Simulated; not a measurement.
Consider a 16-atom cell of (Zn,Sn)N started in the wurtzite structure, site fractions Zn 0.500, Sn 0.500, short-range order -0.33 in the first shell of the mixed sites (0 is random, a negative value favours unlike neighbours), space group Pna2_1 at the end, an ordered arrangement that its symmetry holds. Its start:

```
CELL_PARAMETERS angstrom
      6.80880     0.00000     0.00000
      0.00000     5.89662     0.00000
      0.00000     0.00000     5.50696
ATOMIC_POSITIONS crystal
  Sn 0.99994 0.33369 0.99849
  Zn 0.50018 0.33289 0.99920
  Zn 0.24982 0.83289 0.99920
  Sn 0.75006 0.83369 0.99849
  Sn 0.25006 0.16631 0.49849
  Zn 0.74982 0.16711 0.49920
  Sn 0.49994 0.66631 0.49849
  Zn 0.00018 0.66711 0.49920
  N  0.99813 0.33508 0.37980
  N  0.50202 0.33154 0.37451
  N  0.24798 0.83154 0.37451
  N  0.75187 0.83508 0.37980
  N  0.25187 0.16492 0.87980
  N  0.74798 0.16846 0.87451
  N  0.49813 0.66492 0.87980
  N  0.00202 0.66846 0.87451
```

Method: PBE (plane waves to 420 eV, PAW). Spin–orbit coupling is left out. Its k-point mesh 3×4×4, Fermi–Dirac width 0.01 eV.

### Question
Predict the alloy's volume, bond lengths and gap.

### Answer
- volume per atom: 13.90 Å³
- N–Sn bonds: 2.091 Å on average, from 2.082 to 2.098 (16)
- N–Zn bonds: 2.074 Å on average, from 2.067 to 2.086 (16)
- PBE gap over the mesh and listed points off it: 0.12 eV
